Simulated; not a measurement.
## What strain tensor (xx, yy, zz, yz, xz, xy) = (+2.90, −0.56, +0.43, −1.00, −0.33, +1.40) % does to AlFe

Take AlFe in the CsCl type structure (space group Pm-3m, No. 221; a = 2.876 Å; ferromagnetic; relaxed with 0.1 eV smearing) as the base. Axes: x, y, z lie along the cube axes.

It is then changed as follows: the symmetric strain tensor [0.0290 0.0140 -0.0033; 0.0140 -0.0056 -0.0100; -0.0033 -0.0100 0.0043]; the atoms relax in the strained cell.

The values are results of PBE (PAW; 420 eV plane waves; without spin-orbit coupling), not measurements. k-mesh 20×20×20 (Γ-centred); smearing 0.1 eV (Fermi–Dirac).

```tsv
quantity	base	changed	shift
space group	Pm-3m (No. 221)	P-1 (No. 2)	–
shortest interatomic distance	249.1 pm	248.0 pm	-1.1 pm
energy relative to the base (free energy F)	0 meV/atom	+13 meV/atom	+13 meV/atom
pressure (mean of the normal stresses, compression positive)	0.0 GPa	-4.2 GPa	-4.2 GPa
band gap	zero	zero	–
magnetic state	ferromagnetic	ferromagnetic	–
stress (xx, yy, zz, yz, xz, xy; compression positive)	–	(-6.0, -2.8, -3.7, 2.4, 0.6, -3.5) GPa	–
```

Final structure:

```
CELL_PARAMETERS angstrom
      2.95945     0.04026    -0.00949
      0.04026     2.85994    -0.02876
     -0.00949    -0.02876     2.88842
ATOMIC_POSITIONS crystal
  Al 0.00000 0.00000 0.00000
  Fe 0.50000 0.50000 0.50000
```

The magnetic state is the one reached from the starting moments; the real material's order can differ, and small cells can't hold many antiferromagnetic ones. No phonon test of stability was made.
